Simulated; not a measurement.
**CsPbBr3: element substitutions**

Start from CsPbBr3 in the cubic perovskite structure (space group Pm-3m, No. 221; a = 5.8721 Å).

Each row replaces one element on all its sites; cell and atoms are relaxed.

Levels (PAW, earlier PAW set): PBEsol (420 eV, scalar-relativistic without spin-orbit coupling); r2SCAN (500 eV, scalar-relativistic without spin-orbit coupling); PBEsol+SOC (420 eV, spin-orbit coupling included).

Band gaps by level, all at the geometries relaxed with PBEsol:

```csv
case,PBEsol,r2SCAN,PBEsol+SOC
base,1.44 eV,1.90 eV,0.23 eV
Pb → Os,zero,zero,–
Cs → Na,1.41 eV,1.87 eV,0.17 eV
Pb → Sb,zero,zero,zero
```

The magnetic state is the one reached from the starting moments; the real material's order can differ, and small cells can't hold many antiferromagnetic ones. Single points use the geometry relaxed with PBEsol. The spin-orbit shifts are approximate. With Pb present, leaving out spin-orbit coupling can change the band edges. No phonon test of stability was made. As relaxed here, CsOsBr3, NaPbBr3 and CsSbBr3 are hypothetical phases, not in the database extracts checked. No Hubbard U is applied, and correlation can decide whether such a compound is a metal. Spin-polarised in the final run: PBEsol CsOsBr3 and r2SCAN CsOsBr3; the other scalar runs are not. An odd electron count without spin: CsSbBr3. Many cubic perovskites are stable only at high temperature; tilts and polar distortions were not tested. This is not the structure that CsPbBr3 has at room temperature and ambient pressure. The zero or small gap of NaPbBr3 and CsPbBr3 can change with the level of theory.
